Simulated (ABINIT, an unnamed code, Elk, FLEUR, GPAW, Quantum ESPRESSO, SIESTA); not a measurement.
**Co (Fm-3m, 1 atom in the cell) computed with different codes at matched settings**

Self-consistent single point.

```yaml
crystal:
  lattice:
    - [0.00000, 1.73997, 1.73997]
    - [1.73997, 0.00000, 1.73997]
    - [1.73997, 1.73997, 0.00000]
  atoms:
    - { symbol: Co, position: [0.00000, 0.00000, 0.00000], spin: 3.0 }
```
(The spins are starting values, not results.)

All programs got the same cell, k-point mesh and kind of occupations, and the same starting moments (in the unnamed code's words: kpoints.mp_grid.grid = 13 13 13; magnetization.spin_polarized = true; scf.occupations.method = fermi_dirac; scf.occupations.width = 0.1 eV); potentials, basis and cutoffs are each program's usual ones.

```tsv
code	model	pressure (GPa)	size of the net moment (μB/atom)	k-points	cutoff
unnamed code	LDA (PW92), default PAW files made with PBE	-11.18	1.60	84	420 eV
ABINIT	LDA (PW92), norm-conserving pseudopotentials (PseudoDojo nc-sr-04 LDA standard)	-11.32	1.59	84	96 Ry
Elk	LDA (PW92), all-electron FP-LAPW, Elk's shipped species files, APW+lo basis with extra local orbitals	–	1.59	84	rgkmax 7.5
Quantum ESPRESSO	LDA (PZ), GBRV 1.5 ultrasoft (LDA) pseudopotentials	-11.61	1.62	84	50 Ry
FLEUR	LDA (Perdew-Zunger), all-electron FLAPW (FLEUR), scalar-relativistic valence	–	1.57	84	Kmax 3.6 1/bohr
GPAW	LDA (Perdew-Wang 92), GPAW PAW datasets LDA (gpaw-data 1.0.1)	-9.41	1.60	84	800 eV
SIESTA	LDA PW92, numerical atomic orbitals TZP, PseudoDojo LDA standard norm-conserving potentials (rewritten from UPF to PSML)	-17.98	1.59	1099	grid 400 Ry
```

A dash marks a value that a program does not give, or that is left out as unsure.

The spread over the programs that give each value: pressure within 8.57 GPa; size of the net moment within 0.05 μB/atom.

The starting cell comes from a database of computed structures (which also holds hypothetical and non-ambient phases and stackings), without a prior relaxation at this level. Its lattice was rescaled by a random factor within 2.5 % of one. On the unnamed code's run: With one magnetic atom in the cell only a parallel order is possible. In the base run, with a pressure of about -11 GPa the cell is away from its equilibrium volume at this level.

Question: Why do the programs differ, and what cannot be compared?

Answer: Differences of this kind can come from the potentials, where these differ, and from what each basis and cutoff leave unconverged. The valence holds different numbers of electrons (unnamed code 17, ABINIT 17, Quantum ESPRESSO 17, FLEUR 15, GPAW 9, SIESTA 17). The zero of total energies and Fermi levels follows the potentials and each program's conventions, so they are not compared here. SIESTA uses small atom-centred bases, whose incompleteness enters pressures, forces and empty levels differently from a plane-wave cutoff. Elk and FLEUR treat all electrons, but the usual bases taken here (sphere radii, linearisation, local orbitals, empty states) were not tested for convergence, so the values are no reference for the others. The unnamed code's pressure is given at a fixed set of plane waves, as the other plane-wave codes print theirs; with its correction for the finite basis it is -10.87 GPa (the shift of 0.31 GPa shows how far the cutoff is from converged). The pressure of SIESTA (cutoff grid 400 Ry) stands apart; its net moment agrees with the others', so another magnetic state is not the likely cause. Its basis, cutoff or potentials may be behind it, which these runs do not separate. The same LDA comes in different parametrisations, which differ slightly. Site moments depend on each program's spheres or projections; the total moment of the cell does not. The programs reduce the same mesh by symmetry to different extents, which changes the work and not the result.

Keys are those of the unnamed code.
